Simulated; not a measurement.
Start of a relaxation of (ZnS)9/(ZnSe)3 zinc blende (111) superlattice on ZnS:

```xyz
24
Lattice="3.8492 0.0000 0.0000 -1.9246 3.3335 0.0000 0.0000 0.0000 38.5669" Properties=species:S:1:pos:R:3 pbc="T T T"
Zn     0.0000     0.0000     0.0000
S      0.0000     0.0000     2.3571
Zn     0.0000     2.2224     3.1428
S      0.0000     2.2224     5.5000
Zn     1.9246     1.1112     6.2857
S      1.9246     1.1112     8.6428
Zn     0.0000     0.0000     9.4285
S      0.0000     0.0000    11.7856
Zn     0.0000     2.2224    12.5713
S      0.0000     2.2224    14.9285
Zn     1.9246     1.1112    15.7142
S      1.9246     1.1112    18.0713
Zn     0.0000     0.0000    18.8570
S      0.0000     0.0000    21.2141
Zn     0.0000     2.2224    21.9998
S      0.0000     2.2224    24.3570
Zn     1.9246     1.1112    25.1427
S      1.9246     1.1112    27.4998
Zn     0.0000     0.0000    28.2855
Se     0.0000     0.0000    30.8559
Zn     0.0000     2.2224    31.7127
Se     0.0000     2.2224    34.2830
Zn     1.9246     1.1112    35.1398
Se     1.9246     1.1112    37.7101
```

All values below come from PBE (plane waves to 420 eV, PAW). Scalar-relativistic, without spin–orbit coupling. Its k-point mesh 9×9×1, Fermi–Dirac width 0.01 eV.

Held fixed: cell quantities a, b, angles; free forces relaxed under 0.02 eV/Å.

Task: What does it relax into, and how much energy is released?

Result: The energy falls by 0.117 eV, and the end has space group P3m1, which the start had and the run cannot lower.

```xyz
24
Lattice="3.8492 0.0000 0.0000 -1.9246 3.3335 0.0000 0.0000 0.0000 38.5408" Properties=species:S:1:pos:R:3 pbc="T T T"
Zn     0.0000     0.0000     0.0103
S      0.0000     0.0000     2.3557
Zn     0.0000     2.2223     3.1414
S      0.0000     2.2223     5.4991
Zn     1.9246     1.1112     6.2857
S      1.9246     1.1112     8.6427
Zn     0.0000     0.0000     9.4289
S      0.0000     0.0000    11.7859
Zn     0.0000     2.2223    12.5721
S      0.0000     2.2223    14.9291
Zn     1.9246     1.1112    15.7153
S      1.9246     1.1112    18.0723
Zn     0.0000     0.0000    18.8585
S      0.0000     0.0000    21.2154
Zn     0.0000     2.2223    22.0017
S      0.0000     2.2223    24.3587
Zn     1.9246     1.1112    25.1452
S      1.9246     1.1112    27.5030
Zn     0.0000     0.0000    28.2862
Se     0.0000     0.0000    30.7617
Zn     0.0000     2.2223    31.7141
Se     0.0000     2.2223    34.1774
Zn     1.9246     1.1112    35.1301
Se     1.9246     1.1112    37.5934
```
